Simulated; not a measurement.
Start of a relaxation of (MgS)9/(ZnSe)11 zinc blende (110) superlattice on GaAs (MgS held in this type, which need not be the stable form) (the substrate's cell is 0.1 % off cubic on its mesh, so the two in-plane strains differ):

```yaml
crystal:
  lattice:
    - [4.06417, 0.00000, 0.00000]
    - [0.00000, 5.74176, 0.00000]
    - [0.00000, 0.00000, 40.30525]
  atoms:
    - { symbol: Mg, position: [0.00000, 0.00000, 0.00000] }
    - { symbol: S, position: [0.50000, 0.25000, 0.00000] }
    - { symbol: Mg, position: [0.50000, 0.50000, 0.04967] }
    - { symbol: S, position: [0.00000, 0.75000, 0.04967] }
    - { symbol: Mg, position: [0.00000, 0.00000, 0.09934] }
    - { symbol: S, position: [0.50000, 0.25000, 0.09934] }
    - { symbol: Mg, position: [0.50000, 0.50000, 0.14902] }
    - { symbol: S, position: [0.00000, 0.75000, 0.14902] }
    - { symbol: Mg, position: [0.00000, 0.00000, 0.19869] }
    - { symbol: S, position: [0.50000, 0.25000, 0.19869] }
    - { symbol: Mg, position: [0.50000, 0.50000, 0.24836] }
    - { symbol: S, position: [0.00000, 0.75000, 0.24836] }
    - { symbol: Mg, position: [0.00000, 0.00000, 0.29803] }
    - { symbol: S, position: [0.50000, 0.25000, 0.29803] }
    - { symbol: Mg, position: [0.50000, 0.50000, 0.34770] }
    - { symbol: S, position: [0.00000, 0.75000, 0.34770] }
    - { symbol: Mg, position: [0.00000, 0.00000, 0.39738] }
    - { symbol: S, position: [0.50000, 0.25000, 0.39738] }
    - { symbol: Zn, position: [0.50000, 0.50000, 0.44735] }
    - { symbol: Se, position: [0.00000, 0.75000, 0.44735] }
    - { symbol: Zn, position: [0.00000, 0.00000, 0.49762] }
    - { symbol: Se, position: [0.50000, 0.25000, 0.49762] }
    - { symbol: Zn, position: [0.50000, 0.50000, 0.54788] }
    - { symbol: Se, position: [0.00000, 0.75000, 0.54788] }
    - { symbol: Zn, position: [0.00000, 0.00000, 0.59815] }
    - { symbol: Se, position: [0.50000, 0.25000, 0.59815] }
    - { symbol: Zn, position: [0.50000, 0.50000, 0.64842] }
    - { symbol: Se, position: [0.00000, 0.75000, 0.64842] }
    - { symbol: Zn, position: [0.00000, 0.00000, 0.69869] }
    - { symbol: Se, position: [0.50000, 0.25000, 0.69869] }
    - { symbol: Zn, position: [0.50000, 0.50000, 0.74896] }
    - { symbol: Se, position: [0.00000, 0.75000, 0.74896] }
    - { symbol: Zn, position: [0.00000, 0.00000, 0.79922] }
    - { symbol: Se, position: [0.50000, 0.25000, 0.79922] }
    - { symbol: Zn, position: [0.50000, 0.50000, 0.84949] }
    - { symbol: Se, position: [0.00000, 0.75000, 0.84949] }
    - { symbol: Zn, position: [0.00000, 0.00000, 0.89976] }
    - { symbol: Se, position: [0.50000, 0.25000, 0.89976] }
    - { symbol: Zn, position: [0.50000, 0.50000, 0.95003] }
    - { symbol: Se, position: [0.00000, 0.75000, 0.95003] }
```

Level of theory: PBE (plane waves to 420 eV, PAW). Spin–orbit coupling is left out. Its k-point mesh 6×4×1, Fermi–Dirac width 0.01 eV.

Held fixed: cell quantities a, b, angles; free forces relaxed under 0.02 eV/Å.

### Question
What does it relax into, and how much energy is released?

### Answer
The energy falls by 0.148 eV, and the end has space group Pmm2, which the start had and the run cannot lower.

```yaml
crystal:
  lattice:
    - [4.06417, 0.00000, 0.00000]
    - [0.00000, 5.74176, 0.00000]
    - [0.00000, 0.00000, 40.25824]
  atoms:
    - { symbol: Mg, position: [0.00000, 0.01624, 0.00041] }
    - { symbol: S, position: [0.50000, 0.26124, 0.99981] }
    - { symbol: Mg, position: [0.50000, 0.51795, 0.04932] }
    - { symbol: S, position: [0.00000, 0.76397, 0.05000] }
    - { symbol: Mg, position: [0.00000, 0.01748, 0.09951] }
    - { symbol: S, position: [0.50000, 0.26475, 0.09912] }
    - { symbol: Mg, position: [0.50000, 0.51691, 0.14893] }
    - { symbol: S, position: [0.00000, 0.76414, 0.14907] }
    - { symbol: Mg, position: [0.00000, 0.01705, 0.19869] }
    - { symbol: S, position: [0.50000, 0.26436, 0.19869] }
    - { symbol: Mg, position: [0.50000, 0.51691, 0.24845] }
    - { symbol: S, position: [0.00000, 0.76414, 0.24831] }
    - { symbol: Mg, position: [0.00000, 0.01748, 0.29787] }
    - { symbol: S, position: [0.50000, 0.26475, 0.29825] }
    - { symbol: Mg, position: [0.50000, 0.51795, 0.34806] }
    - { symbol: S, position: [0.00000, 0.76397, 0.34738] }
    - { symbol: Mg, position: [0.00000, 0.01624, 0.39696] }
    - { symbol: S, position: [0.50000, 0.26124, 0.39757] }
    - { symbol: Zn, position: [0.50000, 0.48757, 0.44681] }
    - { symbol: Se, position: [0.00000, 0.73731, 0.44774] }
    - { symbol: Zn, position: [0.00000, 0.98692, 0.49791] }
    - { symbol: Se, position: [0.50000, 0.23714, 0.49727] }
    - { symbol: Zn, position: [0.50000, 0.48757, 0.54767] }
    - { symbol: Se, position: [0.00000, 0.73686, 0.54806] }
    - { symbol: Zn, position: [0.00000, 0.98803, 0.59824] }
    - { symbol: Se, position: [0.50000, 0.23736, 0.59805] }
    - { symbol: Zn, position: [0.50000, 0.48791, 0.64838] }
    - { symbol: Se, position: [0.00000, 0.73723, 0.64845] }
    - { symbol: Zn, position: [0.00000, 0.98805, 0.69869] }
    - { symbol: Se, position: [0.50000, 0.23738, 0.69869] }
    - { symbol: Zn, position: [0.50000, 0.48791, 0.74900] }
    - { symbol: Se, position: [0.00000, 0.73723, 0.74892] }
    - { symbol: Zn, position: [0.00000, 0.98803, 0.79914] }
    - { symbol: Se, position: [0.50000, 0.23736, 0.79933] }
    - { symbol: Zn, position: [0.50000, 0.48757, 0.84971] }
    - { symbol: Se, position: [0.00000, 0.73686, 0.84931] }
    - { symbol: Zn, position: [0.00000, 0.98692, 0.89947] }
    - { symbol: Se, position: [0.50000, 0.23714, 0.90011] }
    - { symbol: Zn, position: [0.50000, 0.48757, 0.95056] }
    - { symbol: Se, position: [0.00000, 0.73731, 0.94964] }
```
